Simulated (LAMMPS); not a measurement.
Simulation of 360 Pd atoms arriving one at a time, 3 ps apart with 0.2 eV each, on 1081 Å² of the (001) face of Ag (fcc) held at 250 K.

Computed with classical MD, pair style eam, the elements' _u3.eam files (universal-3 set of Foiles, Baskes and Daw) (LAMMPS).

**Question.** What does the simulation give for the substrate atoms found in the film, the rms roughness (from the heights of the highest atoms in 6 x 6 columns across the face)?

**Answer.** substrate atoms found in the film: 0; rms roughness: 1.0 Å.

Caution: growth rates of MD are many orders above those of real deposition.
